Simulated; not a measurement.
Base system: SnS2 in the CdI2 type structure (space group P-3m1, No. 164; layered, stacked along the Cartesian z axis).

```cif
data_S2Sn
_chemical_formula_sum 'Sn1 S2'
_space_group_name_H-M_alt 'P-3m1'
_space_group_IT_number 164
_space_group_name_Hall '-P 3 2"'
_cell_length_a 3.66087
_cell_length_b 3.66087
_cell_length_c 5.96417
_cell_angle_alpha 90.000
_cell_angle_beta 90.000
_cell_angle_gamma 120.000
loop_
_atom_site_label
_atom_site_type_symbol
_atom_site_symmetry_multiplicity
_atom_site_Wyckoff_symbol
_atom_site_fract_x
_atom_site_fract_y
_atom_site_fract_z
_atom_site_occupancy
Sn1 Sn 1 a 0.00000 0.00000 0.00000 1
S1 S 2 d 0.33333 0.66667 0.24555 1
```

All numbers come from r2SCAN+rVV10 (plane waves to 500 eV, PAW, spin-orbit coupling left out).

For the base:

Gap between the host's bands: 1.73 eV

One thing is altered: hole doping at 3.0×10^21 cm⁻³ (0.208 per cell), with a uniform compensating background at fixed cell and a 300 K Fermi–Dirac width.

How does this affect the Fermi level from band edge and gap between the host's bands?

The Fermi level relative to the doped band's edge (positive inside the band; to 0.05 eV) amounts to +0.15 eV; the gap between the host's bands goes up by 0.06 eV, from 1.73 eV to 1.79 eV.

Carriers are added with a uniform compensating background; total energy and stress of such cells depend on the potential's zero and are not compared; many-body gap narrowing is missing at this level. No phonon test of stability was made.

The program is an electronic-structure code.
